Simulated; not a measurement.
Start from HfO2 (space group P4_2/nmc, No. 137; a = 3.5671 Å, c = 5.1660 Å).

The other end (x = 1) is ZrO$_{2}$ (space group P4_2/nmc, No. 137): 11.09 Å³/atom, gap 4.00 eV; this end may not be an ambient phase.

Level of theory: Kohn–Sham DFT with the PBEsol functional, run with PAW and 420 eV plane waves, no spin-orbit coupling.

For the base:

The band gap is 4.57 eV.

One thing is altered: a fraction x = 0.5 of the Hf sites is given to Zr, ordered in a cell of 6 atoms (starting symmetry P-4m2) and fully relaxed.

Tabulated Pauling electronegativity and covalent radius: Hf 1.30, 1.75 Å; Zr 1.33, 1.75 Å.

Starting cell:

```
CELL_PARAMETERS angstrom
     -3.57417     0.00000     0.00000
      0.00000    -3.57417     0.00000
      0.00000     0.00000     5.17624
ATOMIC_POSITIONS crystal
  Hf 0.00000 0.00000 0.00000
  Zr 0.50000 0.50000 0.50000
  O  0.00000 0.50000 0.20010
  O  0.00000 0.50000 0.70010
  O  0.50000 0.00000 0.29990
  O  0.50000 0.00000 0.79990
```

### Question
Predict the new gap character.

### Answer
The gap character (in this cell's own zone, which can be folded) amounts to indirect, A → Γ.

### Question
How does this affect the band gap?

### Answer
The band gap drops by 0.35 eV to 4.22 eV.

### Question
Predict the new hole mass.

### Answer
The hole mass comes out as 2.4 mₑ along c, 1.1 mₑ across (at A).

Each cell is one ordered arrangement of few atoms, which overstates ordering effects compared with a random alloy. Spin-orbit coupling, missing from the scalar runs, can matter with Hf. Masses are band curvatures over ±0.01 Å⁻¹ around the edge. Whether these cells are dynamically stable was not tested. This is not the structure that HfO2 has at room temperature and ambient pressure. This is not the structure that ZrO2 has at room temperature and ambient pressure. k-point labels follow each cell's own Brillouin zone.
